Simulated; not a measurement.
Structure of amorphous Al$_{28}$O$_{43}$Na$_{2}$ (periodic cell):

```xyz
73
Lattice="9.2933 0.0447 -0.3622 0.0447 9.1488 -0.3240 -0.3622 -0.3240 9.5040" Properties=species:S:1:pos:R:3 pbc="T T T"
Al     7.9957     4.0428     2.5920
Al     7.7398     1.2983     4.2838
Al     0.6791     5.6039     5.5997
Al     3.5476     8.7459     0.5257
Al     4.7346     3.2302     3.4184
Al     8.0740     7.3115     4.1305
Al     6.2813     6.1729     0.6759
Al     2.7979     0.6311     3.3684
Al     5.2395     8.2585     3.1379
Al     5.5021     6.3438     5.5343
Al     1.3935     6.6513     8.3221
Al     2.7035     5.4035     3.7777
Al     1.0956     2.8454     3.5302
Al     1.5393     0.6675     8.0513
Al     7.1108     1.7257     8.2473
Al     2.7130     1.6027     5.8175
Al     8.5765     8.6317     6.5778
Al     6.0315     3.5311     0.2610
Al     5.8870     1.0046     1.4802
Al     7.8774     5.2190     7.7090
Al     3.0875     7.5134     5.6930
Al     3.1583     2.6454     0.9554
Al     7.4466     4.1310     5.1726
Al     5.8179     7.9324     8.0238
Al    -0.0922     2.7902     7.2606
Al     1.0947     7.4295     2.7484
Al     1.0375     4.8880     0.8935
Al     3.6915     5.6799     1.1106
O      0.7022     8.2402     8.1064
O      0.3184     3.9392     2.1269
O      1.8951     8.7341     1.8907
O      3.9180     5.8898     4.9764
O      4.0193     2.3105     4.7731
O      5.5048     2.5251     8.1483
O      8.3635    -0.1077     5.1246
O      7.1044     4.6984     1.2175
O      6.4906     5.1008     6.3319
O      1.9935     6.0183     2.0553
O      7.7669     2.4327     5.7058
O      8.6649     7.5391     2.4455
O      2.0260     6.1889     6.7617
O      3.8882     4.6124     2.6958
O      8.0408     3.4475     8.2707
O      4.2666     0.3299     2.3047
O      6.9713    -0.0935     7.7297
O      3.7317     8.4926     4.1448
O      8.3420     5.2636     3.9804
O      7.2247     1.8808     0.6018
O      2.5992     0.0187     6.7375
O      6.4239     3.6387     3.7241
O     -0.2796     1.1890     8.0464
O      6.2880     7.2734     4.2568
O      2.5656     4.1792     0.3178
O      6.5091     0.5252     3.1569
O      8.6150     6.9140     5.9158
O      1.7344     2.3713     7.1492
O      5.3453     8.9693    -0.1200
O      9.0547     4.5087     6.3057
O      2.8712     1.1446     0.0323
O      3.1255     7.1122    -0.0522
O      5.1277     6.9545     1.7980
O      4.7615     7.4106     6.7365
O      4.9321     2.6349     1.5039
O      5.0029     5.0708     0.0114
O      1.5595     1.3104     4.5209
O      2.4044     2.2458     2.4608
O      0.1110     5.6515     9.0994
O      8.6429     2.3768     3.1914
O      6.7381     6.4683     8.6978
O      1.5830     6.8757     4.4170
O      1.6002     4.2467     4.5754
Na     3.9436     4.1957     7.3087
Na     9.1699     0.7106     1.1440
```

Calculation: PBE, scalar-relativistic without spin-orbit coupling (plane waves to 420 eV, PAW).

The cell was made by melting and quenching with the CHGNet potential and then relaxed with DFT. O atoms were pushed apart under 1.9 Å during the dynamics, to hinder bonds among them. The hot cell started wider than the set density and was brought back towards it in steps. It is the lowest in DFT energy of 2 quenches. It is a model cell: composition and starting density were chosen by hand, and all elements were melted together. No dispersion term was used. Its density started from a set value of 3.07 and ended at 3.07 g/cm³. The quench (nominally 410 K/ps over its main leg) was far faster than any real one, so the model tends to hold more defects than a real film. One small periodic cell is one sample of the glass; other quenches scatter about these values. The volume was held where the preparation left it and the shape relaxed, at a PBE pressure of 1.1 GPa. Stress components on the final sampling reach 1.1 GPa.

Neighbours within Al-Al 2.66 Å, Al-O 2.26 Å, Al-Na 3.16 Å, O-O 1.58 Å, O-Na 2.78 Å, Na-Na 3.65 Å count as bonded. Two cations that share two anions don't count as bonded, nor two that share one unless they lie closer than Al-Al 2.59 Å, Al-Na 3.07 Å, Na-Na 3.55 Å.

**Question.** Give the coordination numbers, mean bond lengths and angles.

**Answer.** 
The mean coordination of Al by anions is 4.75 (10 with 4, 15 with 5, 3 with 6), the mean coordination of O is 3.21 (2 with 2, 30 with 3, 11 with 4) and the mean coordination of Na by anions comes out as 2.50 (1 with 2, 1 with 3). The mean Al-O bond comes out as 1.861 Å (spread 0.089 Å, 133 counted), the mean O-Na bond comes out as 2.440 Å (spread 0.130 Å, 5 counted) and the bond angle at Al comes out as mean 106.8°, spread 24.7°. The bond angle at O is mean 113.3°, spread 18.5°. The Na values hang on the short O-Na limit of 2.78 Å: more O atoms lie just beyond it around both Na atoms, so a slightly longer limit gives a clearly higher Na coordination and a longer mean O-Na bond.

**Question.** List the pairs of like atoms that count as bonded by the rules above.

**Answer.** There are none by these rules.
